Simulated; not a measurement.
The reference is an 18-atom supercell of CaF₂ in the fluorite structure (space group Fm-3m, No. 225) at its relaxed geometry.

```
CELL_PARAMETERS angstrom
      2.71957     5.43914     2.71957
      2.71957    -5.43914     2.71957
      5.43914     2.71957    -2.71957
ATOMIC_POSITIONS crystal
  Ca 0.16667 0.50000 0.66667
  Ca 0.00000 0.00000 0.00000
  Ca 0.33333 0.00000 0.33333
  Ca 0.66667 0.00000 0.66667
  Ca 0.50000 0.50000 0.00000
  Ca 0.83333 0.50000 0.33333
  F  0.54167 0.62500 0.66667
  F  0.37500 0.12500 0.00000
  F  0.70833 0.12500 0.33333
  F  0.04167 0.12500 0.66667
  F  0.87500 0.62500 0.00000
  F  0.20833 0.62500 0.33333
  F  0.29167 0.87500 0.66667
  F  0.12500 0.37500 0.00000
  F  0.45833 0.37500 0.33333
  F  0.79167 0.37500 0.66667
  F  0.62500 0.87500 0.00000
  F  0.95833 0.87500 0.33333
```

Level of theory: Kohn–Sham DFT with the r2SCAN functional, run with PAW and 500 eV plane waves, scalar-relativistic without spin-orbit coupling.

Base values:

* **Gap of the supercell**: 8.03 eV

The change: one Ca atom is added in an open site, starting 2.36 Å from the nearest host atom, atoms relaxed at fixed cell, starting from a slightly rattled geometry.

Predict the new gap of the supercell.

The gap of the supercell falls by 7.78 eV (8.03 eV → 0.25 eV).

What does the calculation give for the total moment of the cell after the change?

The total moment of the cell comes out as 0.0 μB.

The magnetic state is the one reached from the starting moments; the real material's order can differ, and small cells can't hold many antiferromagnetic ones. The cell is small, so the values are those of an ordered compound at a high defect concentration; dilute-limit values will differ. Starting moments died away, wholly or in part, for Ca interstitial (started 2.36 Å from the nearest host atom); another magnetic solution may exist. The defect cell is spin-polarised and ends with 0.0 μB.
